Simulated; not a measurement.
Adsorption energy and surface dipole of F on the 1x1 (100) surface of rock-salt ZrC (cut with top plane C + Zr), one in a 1x1 cell, started at the site 'bridge C-Zr (span 2.4 Å)', worked from the runs' numbers; total energies count from the potentials' own zero.

Host crystal: rock-salt ZrC, a metal or without a clear band gap (PBE).

Level of theory: PBE (plane waves to 420 eV, PAW).

Slab: 9 atoms, 7.0 Å thick at the start under the adsorbate (thin: gaps and levels are the slab's own); k 8x8x1, smearing 0.1 eV, dipole-corrected; 4 atoms held, the rest relaxed; held to the start's symmetry, so lower structures may exist; no spin, no spin-orbit, no U, no dispersion correction. At the end it is bonded to Zr. In PBE it is, or lies within 0.03 eV of, the lowest of the starts that converged.

| quantity | value |
|---|---|
| slab with the adsorbate | -18552.161 eV |
| clean slab, same cell and mesh | -17743.739 eV |
| reference, ½ F2(g) | -805.593 eV |
| area of the cell | 11.09 Å² |
| change of the step from the bottom to the top vacuum level | 4.591 eV |

What is the adsorption energy against this reference?

E(slab + adsorbate) − E(slab) − E(reference) = -2.83 eV, so in this state the adsorbate is more stable than in the reference, at a coverage of 9.02 a nm².

What dipole does adsorption add to the slab along the outward normal (Helmholtz relation, ε₀ = 0.005526 e/(V·Å))?

p = −ε₀·A·ΔV = -0.281 e·Å = -1.35 D; its negative end points to the vacuum, which raises the vacuum level.
